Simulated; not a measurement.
The slab is wurtzite AlN(10-10), 3x2 cell, 3 double layers, lowest double layer fixed; cell 9.3 x 10.0 Å; about 6 Å thick over the host's atoms, 24 atoms held. These are PBE-D3(BJ) (plane waves to 420 eV, PAW) values and carry that method's errors. Sampling: 1x1x1 k points. The slab states were run without spin polarisation. Slab thickness, cell and mesh are as stated and are not converged limits. No zero-point or entropy terms are included. Each state was relaxed from one prepared geometry.

One CH3OH a cell is brought to wurtzite AlN(10-10). Relaxed result near the molecule:

| atom | x (Å) | y (Å) | z (Å) |
|---|---|---|---|
| N(24) | 3.119 | 1.855 | 7.202 |
| Al(26) | 4.660 | 2.465 | 6.421 |
| N(27) | 4.678 | 4.358 | 6.336 |
| N(36) | 3.127 | 6.830 | 7.231 |
| Al(37) | 3.140 | 5.051 | 7.062 |
| Al(38) | 4.628 | 7.407 | 6.392 |
| N(48) | 6.216 | 1.874 | 7.180 |
| N(51) | 7.758 | 4.363 | 6.385 |
| N(60) | 6.231 | 6.833 | 7.200 |
| Al(61) | 6.200 | 4.913 | 7.287 |
| Al(62) | 7.824 | 7.417 | 6.397 |
| C(c0) | 4.843 | 4.063 | 9.531 |
| O(c1) | 5.983 | 4.649 | 9.003 |
| H(c2) | 4.756 | 4.263 | 10.611 |
| H(c3) | 6.211 | 7.067 | 8.200 |
| H(c4) | 3.879 | 4.497 | 9.097 |
| H(c5) | 4.783 | 2.978 | 9.345 |

**Question.** What is the energy change on arrival against the free CH3OH and the slab before, and how much of it is dispersion?

**Answer.** -2.88 eV (negative: bound); the D3 term gives -0.37 eV of it. Bonds to the surface: N(60)-H(c3) 1.03 Å, Al(61)-O(c1) 1.75 Å. The O-H bond has already broken on arrival, so this is the energy of dissociative adsorption, with methoxy on Al and H on N, not of intact CH3OH.
